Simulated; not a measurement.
Functionals compared on CH3 on the 1x1 (110) surface of bcc V, one in a 2x2 cell, started at the site 'bridge V-V (span 2.6 Å)', in the program (plane waves, PAW). The structure was relaxed with PBE; the other rows are single points on it, each with its references at the same level. Cutoff 420 eV.

Model: 20-atom slab, 6.1 Å thick at the start under the adsorbate (thin: gaps and levels are the slab's own), 6x6x1 mesh, Fermi-Dirac 0.1 eV, dipole correction, 8 atoms held, the rest relaxed; no symmetry held; no spin, no spin-orbit, no U, no dispersion correction. At the end it is bonded to 3 V. In PBE it is, or lies within 0.03 eV of, the lowest of the starts that converged. These notes are the PBE run's. Adsorption energies are against CH4(g) − ½ H2(g). A negative adsorption energy means that the adsorbate is more stable on the surface than in its reference.

```json
[
 {"functional": "PBE", "adsorption energy (eV)": "-0.21", "work function of the top face (eV)": "3.63", "change of the work function (eV)": "-1.10", "rough cost of the single point": "–"},
 {"functional": "RPBE", "adsorption energy (eV)": "[?]", "work function of the top face (eV)": "[?]", "change of the work function (eV)": "[?]", "rough cost of the single point": "very roughly 110 core-seconds"}
]
```

Task: Fill in the missing entries.

Result: 
- RPBE, adsorption energy (eV): 0.04
- RPBE, work function of the top face (eV): 3.53
- RPBE, change of the work function (eV): -1.09

The program is an electronic-structure code.
